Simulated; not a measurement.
# Effect of biaxial strain +1.50 %, plane normal [001], relaxed out of plane on MgSe

Start from MgSe in the rock salt structure (space group Fm-3m, No. 225; a = 5.5080 Å). Axes: x, y, z lie along the cube axes.

Modification: biaxial strain +1.50 %, plane normal [001], relaxed out of plane (Cartesian); in-plane vectors clamped, the third vector and the atoms free.

The values are results of PBE, no spin-orbit coupling, not measurements. Settings: 10×10×10 k-points, 0.05 eV Fermi–Dirac smearing.

The volume per atom goes up by 0.446 Å³, from 20.89 Å³ to 21.33 Å³ and the space group becomes I4/mmm (No. 139) (base: Fm-3m (No. 225)). The shortest interatomic distance falls by 2.4 pm to 273.0 pm and the energy grows by 3.5 meV/atom. The band gap falls by 0.13 eV (1.77 eV → 1.64 eV) and the gap character comes out as indirect, Γ → M. The smallest direct gap decreases by 0.17 eV, from 2.40 eV to 2.23 eV and the electron mass becomes 0.45 mₑ along k, 0.24 mₑ across (at X) (base: 0.48 mₑ along k, 0.24 mₑ across (at X)). The valence-band top at Γ (three highest levels, from the VBM) changes from 0.00, 0.00, 0.00 eV to 0.00, 0.00, -0.12 eV and the out-of-plane strain is -0.86 %. The ratio −ε⊥/ε∥ is 0.57 and the mean in-plane stress (compression positive) is -1.7 GPa.

Final structure (turned so that z lies along the plane normal):

```xyz
2
Lattice="3.9532 0.0000 0.0000 0.0000 3.9532 0.0000 1.9766 -1.9766 2.7303" Properties=species:S:1:pos:R:3 pbc="T T T"
Mg     0.0000     0.0000     0.0000
Se     1.9766     1.9766     0.0000
```

Effective masses come from finite differences of ±0.01 Å⁻¹. Along k means along the line from Γ to the band edge. Stability against distortions was not tested. k-point labels follow each cell's own Brillouin zone.
